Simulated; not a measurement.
Start of a relaxation of (ZnSe)6/(ZnTe)6 zinc blende (001) superlattice on ZnSe +1.0%:

```xyz
24
Lattice="4.0945 0.0000 0.0000 0.0000 4.0945 0.0000 0.0000 0.0000 36.3932" Properties=species:S:1:pos:R:3 pbc="T T T"
Zn     0.0000     0.0000     0.0000
Se     2.0473     0.0000     1.4230
Zn     2.0473     2.0473     2.8460
Se     0.0000     2.0473     4.2690
Zn     0.0000     0.0000     5.6920
Se     2.0473     0.0000     7.1151
Zn     2.0473     2.0473     8.5381
Se     0.0000     2.0473     9.9611
Zn     0.0000     0.0000    11.3841
Se     2.0473     0.0000    12.8071
Zn     2.0473     2.0473    14.2301
Se     0.0000     2.0473    15.6531
Zn     0.0000     0.0000    17.0761
Te     2.0473     0.0000    18.6859
Zn     2.0473     2.0473    20.2956
Te     0.0000     2.0473    21.9054
Zn     0.0000     0.0000    23.5151
Te     2.0473     0.0000    25.1249
Zn     2.0473     2.0473    26.7346
Te     0.0000     2.0473    28.3444
Zn     0.0000     0.0000    29.9541
Te     2.0473     0.0000    31.5639
Zn     2.0473     2.0473    33.1737
Te     0.0000     2.0473    34.7834
```

Method: PBE (plane waves to 420 eV, PAW). Scalar-relativistic, without spin–orbit coupling. Its k-point mesh 6×6×1, Fermi–Dirac width 0.01 eV.

Held fixed: cell quantities a, b, angles; free forces relaxed under 0.02 eV/Å.

### Question
What does it relax into, and how much energy is released?

### Answer
The energy falls by 0.041 eV, and the end has space group P-4m2, which the start had and the run cannot lower.

```xyz
24
Lattice="4.0945 0.0000 0.0000 0.0000 4.0945 0.0000 0.0000 0.0000 36.7469" Properties=species:S:1:pos:R:3 pbc="T T T"
Zn     0.0000     0.0000     0.1108
Se     2.0473     0.0000     1.5335
Zn     2.0473     2.0473     2.9538
Se     0.0000     2.0473     4.3704
Zn     0.0000     0.0000     5.7875
Se     2.0473     0.0000     7.2042
Zn     2.0473     2.0473     8.6211
Se     0.0000     2.0473    10.0379
Zn     0.0000     0.0000    11.4546
Se     2.0473     0.0000    12.8717
Zn     2.0473     2.0473    14.2883
Se     0.0000     2.0473    15.7086
Zn     0.0000     0.0000    17.1313
Te     2.0473     0.0000    18.7762
Zn     2.0473     2.0473    20.4166
Te     0.0000     2.0473    22.0608
Zn     0.0000     0.0000    23.7051
Te     2.0473     0.0000    25.3498
Zn     2.0473     2.0473    26.9945
Te     0.0000     2.0473    28.6393
Zn     0.0000     0.0000    30.2839
Te     2.0473     0.0000    31.9283
Zn     2.0473     2.0473    33.5725
Te     0.0000     2.0473    35.2129
```
